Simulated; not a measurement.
**B20 RhSi (1 1 0) on silicon (1 1 0) (film strained to the substrate, started from cuts of the bulks and a machine-learned relaxation)**

A periodic stack without vacuum, B20 RhSi (1 1 0) on silicon (1 1 0) (film strained to the substrate, started from cuts of the bulks and a machine-learned relaxation): substrate slab Si48, film Si20Rh24, surface cells [[-1, 2], [-1, -1]] and [[2, 0], [0, 1]], film strained by +0.4 and +0.4 %, outermost planes Si/Si and RhSi/RhSi as cut, which need not be the usual terminations and can put a slab off its formula.

The start was prepared with a machine-learned potential, and the result is one local minimum, with the in-plane cell held and forces under 0.04 eV/Å; the film can end far from its bulk form. The two interfaces differ, and the silicon between them is thin, so each barrier is one rough value for the whole stack and not that of either interface alone.

These are PBE (plane waves to 420 eV, PAW) values and carry that method's errors. Spin–orbit coupling is left out; the runs are not spin-polarised; PBE gaps are too small against experiment. Its k-point mesh 3×4×1, Fermi–Dirac width 0.05 eV.

```
Item                                                                                       Result
--------------------------------------------------------------------------------  ---------------
interface area                                                                            63.5 Å²
period                                                                                    24.89 Å
gaps between the outermost planes at the two interfaces                           0.82 and 1.35 Å
Rh–Si contacts across the interfaces within 1.22 times the sum of covalent radii  20, mean 2.52 Å
Si–Si contacts across the interfaces within 1.22 times the sum of covalent radii   6, mean 2.48 Å
hole barrier (PBE)                                                                        0.16 eV
electron barrier (PBE)                                                                    0.45 eV
```

```yaml
crystal:
  lattice:
    - [9.47426, -0.00041, 0.04960]
    - [-0.00054, 6.69588, 0.23922]
    - [-1.17793, 2.41664, 24.98961]
  atoms:
    - { symbol: Si, position: [0.29247, 0.29425, 0.10538] }
    - { symbol: Si, position: [0.62243, 0.95809, 0.11269] }
    - { symbol: Si, position: [0.95507, 0.62784, 0.10147] }
    - { symbol: Si, position: [0.37142, 0.96288, 0.10342] }
    - { symbol: Si, position: [0.70708, 0.63423, 0.10289] }
    - { symbol: Si, position: [0.04251, 0.29621, 0.10232] }
    - { symbol: Si, position: [0.61868, 0.55122, 0.01890] }
    - { symbol: Si, position: [0.94954, 0.17422, 0.02340] }
    - { symbol: Si, position: [0.29007, 0.82894, 0.02396] }
    - { symbol: Si, position: [0.68507, 0.19298, 0.04223] }
    - { symbol: Si, position: [0.03028, 0.81278, 0.02101] }
    - { symbol: Si, position: [0.37797, 0.49358, 0.02968] }
    - { symbol: Si, position: [0.97287, 0.55313, 0.25657] }
    - { symbol: Si, position: [0.30800, 0.21976, 0.26043] }
    - { symbol: Si, position: [0.64200, 0.88701, 0.26319] }
    - { symbol: Si, position: [0.05812, 0.21951, 0.25866] }
    - { symbol: Si, position: [0.39137, 0.88855, 0.25785] }
    - { symbol: Si, position: [0.72372, 0.55375, 0.26125] }
    - { symbol: Si, position: [0.29863, 0.75724, 0.18054] }
    - { symbol: Si, position: [0.63209, 0.42953, 0.18214] }
    - { symbol: Si, position: [0.96670, 0.09208, 0.18050] }
    - { symbol: Si, position: [0.38269, 0.42408, 0.18299] }
    - { symbol: Si, position: [0.71831, 0.09571, 0.18699] }
    - { symbol: Si, position: [0.04859, 0.75879, 0.17899] }
    - { symbol: Si, position: [0.65755, 0.80899, 0.41793] }
    - { symbol: Si, position: [0.98708, 0.47150, 0.40949] }
    - { symbol: Si, position: [0.32834, 0.14858, 0.41727] }
    - { symbol: Si, position: [0.74107, 0.47296, 0.41967] }
    - { symbol: Si, position: [0.07585, 0.13977, 0.41545] }
    - { symbol: Si, position: [0.40803, 0.81904, 0.41038] }
    - { symbol: Si, position: [0.98476, 0.01388, 0.33689] }
    - { symbol: Si, position: [0.31548, 0.68405, 0.33437] }
    - { symbol: Si, position: [0.64874, 0.34786, 0.34045] }
    - { symbol: Si, position: [0.06538, 0.68164, 0.33367] }
    - { symbol: Si, position: [0.39890, 0.34944, 0.33816] }
    - { symbol: Si, position: [0.73490, 0.01506, 0.34079] }
    - { symbol: Si, position: [0.33683, 0.12153, 0.57275] }
    - { symbol: Si, position: [0.64582, 0.74926, 0.57499] }
    - { symbol: Si, position: [0.01489, 0.38278, 0.55957] }
    - { symbol: Si, position: [0.40399, 0.78351, 0.55285] }
    - { symbol: Si, position: [0.73725, 0.38468, 0.59767] }
    - { symbol: Si, position: [0.09235, 0.04997, 0.56866] }
    - { symbol: Si, position: [0.68545, 0.27739, 0.50460] }
    - { symbol: Si, position: [0.99690, 0.92650, 0.49184] }
    - { symbol: Si, position: [0.32724, 0.60761, 0.48399] }
    - { symbol: Si, position: [0.74722, 0.93531, 0.49669] }
    - { symbol: Si, position: [0.07948, 0.60077, 0.48475] }
    - { symbol: Si, position: [0.43244, 0.28491, 0.49381] }
    - { symbol: Si, position: [0.31680, 0.77452, 0.63927] }
    - { symbol: Si, position: [0.83597, 0.81233, 0.64155] }
    - { symbol: Si, position: [0.57903, 0.20630, 0.69271] }
    - { symbol: Si, position: [0.08310, 0.21304, 0.68604] }
    - { symbol: Rh, position: [0.49870, 0.50565, 0.63064] }
    - { symbol: Rh, position: [0.95474, 0.50458, 0.63532] }
    - { symbol: Rh, position: [0.23480, 0.50013, 0.70053] }
    - { symbol: Rh, position: [0.73375, 0.51109, 0.70497] }
    - { symbol: Rh, position: [0.34198, 0.10838, 0.66881] }
    - { symbol: Rh, position: [0.82572, 0.13303, 0.67194] }
    - { symbol: Rh, position: [0.59350, 0.87347, 0.66205] }
    - { symbol: Rh, position: [0.08579, 0.88251, 0.65952] }
    - { symbol: Si, position: [0.33910, 0.23591, 0.76415] }
    - { symbol: Si, position: [0.83980, 0.24090, 0.76681] }
    - { symbol: Si, position: [0.59739, 0.63824, 0.83368] }
    - { symbol: Si, position: [0.09754, 0.64015, 0.83349] }
    - { symbol: Si, position: [0.49192, 0.59649, 0.72276] }
    - { symbol: Si, position: [0.99779, 0.59890, 0.72630] }
    - { symbol: Si, position: [0.24455, 0.84759, 0.74131] }
    - { symbol: Si, position: [0.74466, 0.84781, 0.74315] }
    - { symbol: Rh, position: [0.49273, 0.93365, 0.76590] }
    - { symbol: Rh, position: [0.99155, 0.94064, 0.76473] }
    - { symbol: Rh, position: [0.24810, 0.93810, 0.83317] }
    - { symbol: Rh, position: [0.75011, 0.94328, 0.83387] }
    - { symbol: Rh, position: [0.35182, 0.56353, 0.80415] }
    - { symbol: Rh, position: [0.84828, 0.56106, 0.80664] }
    - { symbol: Rh, position: [0.59497, 0.31478, 0.79296] }
    - { symbol: Rh, position: [0.10059, 0.31743, 0.79371] }
    - { symbol: Si, position: [0.35880, 0.67607, 0.90699] }
    - { symbol: Si, position: [0.85894, 0.67703, 0.90754] }
    - { symbol: Si, position: [0.60406, 0.07386, 0.96283] }
    - { symbol: Si, position: [0.12074, 0.10136, 0.95716] }
    - { symbol: Si, position: [0.51017, 0.03053, 0.85809] }
    - { symbol: Si, position: [0.00743, 0.03600, 0.85687] }
    - { symbol: Si, position: [0.27016, 0.28082, 0.87151] }
    - { symbol: Si, position: [0.75534, 0.28027, 0.87506] }
    - { symbol: Rh, position: [0.51023, 0.37085, 0.89806] }
    - { symbol: Rh, position: [0.00392, 0.37743, 0.89511] }
    - { symbol: Rh, position: [0.24819, 0.39708, 0.95728] }
    - { symbol: Rh, position: [0.77708, 0.37868, 0.96468] }
    - { symbol: Rh, position: [0.36418, 0.00203, 0.93786] }
    - { symbol: Rh, position: [0.86716, 0.00647, 0.93753] }
    - { symbol: Rh, position: [0.61863, 0.75260, 0.92930] }
    - { symbol: Rh, position: [0.10413, 0.76603, 0.93045] }
```
